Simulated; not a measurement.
SiC (F-43m), the program with r2SCAN with spin-orbit coupling, rigid bands. Band gap 1.71 eV, N_c = 1.43e19 cm⁻³ and N_v = 1.32e20 cm⁻³ at 300 K, conductivity masses of 0.296 mₑ (electrons) and 0.679 mₑ (holes). Take k_BT = 0.02585 eV.

Q: What thermal injection velocity √(2k_BT/πm) limits a ballistic channel?

A: 9.89e6 cm/s for electrons and 6.53e6 cm/s for holes, a ratio of √(m_h/m_e) = 1.51, for dilute carriers.

Q: A film of it is 2 nm thick. Estimate the confinement energies in an infinite well.

A: ħ²π²/(2m t²) = 0.376 eV·nm²/(m/mₑ × t²) gives 318 meV for electrons and 138 meV for holes, so the gap would widen to about 2.17 eV. Finite barriers and nonparabolic bands lower this, and with several valleys or bands the heaviest mass along the normal sets the lowest level, not this average.

Q: What built-in voltage has an abrupt junction with N_A = 1e17 and N_D = 1e17 cm⁻³, all dopants ionised?

A: V_bi = E_g/e − (k_BT/e) ln(N_c N_v/(N_A N_D)) = 1.71 − 0.02585 × 12.15 = 1.40 V, for the computed gap.

Rigid bands with the computed gap; masses take one relaxation time for all states. Geometry: cell and atoms relaxed with PBEsol.
